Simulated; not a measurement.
**Element substitutions in IrO2**

Start from IrO2 in the rutile structure (space group P4_2/mnm, No. 136; a = 4.529 Å, c = 3.180 Å).

Each row replaces one element on all its sites; cell and atoms are relaxed.

Computed with PBE/PAW, no SOC.

```csv
change,shortest interatomic distance,c/a ratio,density
base,1.976 Å,0.702,11.42 g/cm³
Ir → Os,1.965 Å,0.711,11.32 g/cm³
O → Se,2.479 Å,0.693,9.13 g/cm³
O → Cl,2.438 Å,0.665,7.26 g/cm³
```

Stability against distortions was not tested. As relaxed here, IrSe2 is a hypothetical phase, not in the database extracts checked. For IrCl2 in this form, whether it has been made was not checked. No Hubbard U is applied, and correlation can decide whether such a compound is a metal. The final runs are not spin-polarised. IrSe2 and IrCl2 have a high density of states at the Fermi level and may be magnetic at this level.
